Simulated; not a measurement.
Start of a relaxation of Ti(C,O) alloy cell Ti2CO (rock salt start), prepared with a machine-learned potential:

```xyz
16
Lattice="0.0000 4.3305 4.3305 4.3305 0.0000 4.3305 4.3305 4.3305 0.0000" Properties=species:S:1:pos:R:3 pbc="T T T"
Ti    -0.0534    -0.0534    -0.0534
Ti     2.2186     2.2186    -0.0534
Ti     2.2186    -0.0534     2.2186
Ti     4.3839     2.1119     2.1119
Ti    -0.0534     2.2186     2.2186
Ti     2.1119     4.3839     2.1119
Ti     2.1119     2.1119     4.3839
Ti     4.3839     4.3839     4.3839
O      2.1652     2.1652     2.1652
O      4.3305     4.3305     2.1652
O      4.3305     2.1652     4.3305
C      6.4957     4.3305     4.3305
O      2.1652     4.3305     4.3305
C      4.3305     6.4957     4.3305
C      4.3305     4.3305     6.4957
C      6.4957     6.4957     6.4957
```

The numbers are results of PBE (plane waves to 420 eV, PAW), not measurements. Scalar-relativistic, without spin–orbit coupling; the runs are not spin-polarised. Its k-point mesh 5×5×5, Fermi–Dirac width 0.05 eV.

Held fixed: nothing of the cell; free forces relaxed under 0.03 eV/Å.

**Question.** What does it relax into, and how much energy is released?

**Answer.** The energy falls by 0.050 eV, and the end has space group Fd-3m, which the start had and the run cannot lower.

```xyz
16
Lattice="0.0000 4.3240 4.3240 4.3240 0.0000 4.3240 4.3240 4.3240 0.0000" Properties=species:S:1:pos:R:3 pbc="T T T"
Ti    -0.0645    -0.0645    -0.0645
Ti     2.2266     2.2266    -0.0645
Ti     2.2266    -0.0645     2.2266
Ti     4.3886     2.0975     2.0975
Ti    -0.0645     2.2266     2.2266
Ti     2.0975     4.3886     2.0975
Ti     2.0975     2.0975     4.3886
Ti     4.3886     4.3886     4.3886
O      2.1620     2.1620     2.1620
O      4.3240     4.3240     2.1620
O      4.3240     2.1620     4.3240
C      6.4860     4.3240     4.3240
O      2.1620     4.3240     4.3240
C      4.3240     6.4860     4.3240
C      4.3240     4.3240     6.4860
C      6.4860     6.4860     6.4860
```
